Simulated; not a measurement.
Strongest site found for several adsorbates on NiAl (110) (Al + Ni on top).

Host crystal: NiAl, a metal or without a clear band gap (PBE).

The numbers are results of PBE (plane waves to 420 eV, PAW), not measurements.

Counted are starts at which the adsorbate stayed whole and on top. Thin slabs; no dispersion, zero-point or thermal terms; negative values mean binding.

```json
[
 {"adsorbate, area an adsorbate": "Cl, 12 Å²", "reference": "½ Cl2(g)", "bonded to": "2 Al + Ni", "E_ads (eV)": "…", "shortest bond to the host (Å)": "2.35"},
 {"adsorbate, area an adsorbate": "O, 12 Å²", "reference": "½ O2(g)", "bonded to": "2 Al + Ni", "E_ads (eV)": "…", "shortest bond to the host (Å)": "1.79"},
 {"adsorbate, area an adsorbate": "H, 12 Å²", "reference": "½ H2(g)", "bonded to": "2 Ni", "E_ads (eV)": "…", "shortest bond to the host (Å)": "1.72"},
 {"adsorbate, area an adsorbate": "F, 12 Å²", "reference": "½ F2(g)", "bonded to": "2 Al", "E_ads (eV)": "…", "shortest bond to the host (Å)": "1.93"}
]
```

Problem. What belongs in the gaps?

Solution. 
- Cl, 12 Å², E_ads (eV): -1.54
- O, 12 Å², E_ads (eV): -3.31
- H, 12 Å², E_ads (eV): -0.26
- F, 12 Å², E_ads (eV): -3.59
